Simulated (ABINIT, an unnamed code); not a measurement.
An ABINIT input for a self-consistent single point of CdF2 (Fm-3m, 3 atoms in the cell) (DFT, PBEsol, plane waves, PAW (JTH v2.0 PBE PAW, files made for PBE)):

```
# CdF2, JTH v2.0 PBE PAW
pp_dirpath "./"
pseudos "Cd.GGA_PBE-JTH.xml, F.GGA_PBE-JTH.xml"
acell 3*1.0
rprim
         0.0000000000    5.1415177070    5.1415177070
         5.1415177070    0.0000000000    5.1415177070
         5.1415177070    5.1415177070    0.0000000000
natom 3
ntypat 2
znucl 48 9
typat 1 2 2
xred
         0.0000000000    0.0000000000    0.0000000000
         0.2500000000    0.2500000000    0.2500000000
         0.7500000000    0.7500000000    0.7500000000
ecut 24 Ha
pawecutdg 48 Ha
pawxcdev 0
ixc -116133
occopt 3
tsmear 0.02 eV
nband 18
kptopt 1
ngkpt 7 7 7
nshiftk 1
shiftk 0 0 0
nstep 50
tolvrs 1.0e-12
prtwf 0
prtden 0
```

### Question
Translate this input to the unnamed code.

### Answer
This is the input that was run; spellings and numerical settings could be chosen otherwise.

Unnamed-code input:
```yaml
# CdF2
crystal:
  lattice:
    - [0.000000, 2.720774, 2.720774]
    - [2.720774, 0.000000, 2.720774]
    - [2.720774, 2.720774, 0.000000]
  atoms:
    - { symbol: Cd, position: [0.000000, 0.000000, 0.000000] }
    - { symbol: F, position: [0.250000, 0.250000, 0.250000] }
    - { symbol: F, position: [0.750000, 0.750000, 0.750000] }
basis:
  ecutwfc: 420.0
kpoints:
  mp_grid: { grid: [7, 7, 7] }
hamiltonian:
  xc: pbesol
  pseudopotentials: { paw: { folder: ./paw }, kind: paw }
scf:
  occupations: { method: fermi_dirac, width: 0.02 }
output:
  forces: true
  eigenvalues: true
  stress: true
```

Basis settings and potentials, where a program has them, do not carry over. This input uses DFT, PBEsol, plane waves, PAW files made with PBE. Both were run: pressure -3.72 GPa in ABINIT and -3.61 in the unnamed code; gap on the mesh 2.864 eV in ABINIT and 2.890 in the unnamed code. The unnamed code's pressure is the one without its finite-basis correction.

On ABINIT: the starting cell comes from a database of computed structures (which also holds hypothetical and non-ambient phases and stackings), without a prior relaxation at this level. Its lattice was rescaled by a random factor within 2.5 % of one. The potentials were made for another functional than the one used. With a pressure of about -4 GPa the cell is away from its equilibrium volume at this level.

On the unnamed code: the starting cell comes from a database of computed structures (which also holds hypothetical and non-ambient phases and stackings), without a prior relaxation at this level. Its lattice was rescaled by a random factor within 2.5 % of one. With a pressure of about -3.2 GPa (finite-basis correction included) the cell is away from its equilibrium volume at this level.
